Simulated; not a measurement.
# Effect of isotropic strain −4.82 % on ZnInGaO4

Start from ZnInGaO4 (space group R3m, No. 160; a = 3.311 Å, c = 25.762 Å (hexagonal axes)). This is an ordered model with Ga and Zn in separate layers; in the real crystal they share one site at random.

Modification: the cell is scaled by 0.9518 in all directions; the atoms relax in the strained cell.

The values are results of r2SCAN (PAW; 500 eV plane waves; spin-orbit coupling left out), not measurements. Settings: 12×12×12 k-points, 0.05 eV Fermi–Dirac smearing.

```tsv
quantity	base	changed	shift
volume per atom	11.64 Å³	10.04 Å³	-1.60 Å³
space group	R3m (No. 160)	R3m (No. 160)	–
shortest interatomic distance	1.911 Å	1.819 Å	-0.092 Å
energy relative to the base (free energy F)	0 meV/atom	+163 meV/atom	+163 meV/atom
band gap	1.77 eV	2.36 eV	+0.59 eV
gap character	direct at Γ	direct at Γ	–
width of the top valence band	0.55 eV	0.81 eV	+0.251 eV
electron mass	0.22 mₑ (at Γ)	0.27 mₑ (at Γ)	–
valence-band top at Γ (three highest levels, from the VBM)	0.00, 0.00, -0.60 eV	0.00, 0.00, -0.90 eV	–
largest internal atomic displacement	–	0.027 Å	–
```

Final structure:

```yaml
crystal:
  lattice:
    - [1.57556, 0.90965, 8.17345]
    - [-1.57556, 0.90965, 8.17345]
    - [0.00000, -1.81930, 8.17345]
  atoms:
    - { symbol: In, position: [0.99751, 0.99751, 0.99751] }
    - { symbol: Ga, position: [0.21247, 0.21247, 0.21247] }
    - { symbol: Zn, position: [0.78150, 0.78150, 0.78150] }
    - { symbol: O, position: [0.13541, 0.13541, 0.13541] }
    - { symbol: O, position: [0.87896, 0.87896, 0.87896] }
    - { symbol: O, position: [0.28835, 0.28835, 0.28835] }
    - { symbol: O, position: [0.70581, 0.70581, 0.70581] }
```

Effective masses come from finite differences of ±0.01 Å⁻¹. Gaps are Kohn–Sham eigenvalue differences; semilocal functionals usually give less than the measured gap. Stability against distortions was not tested.
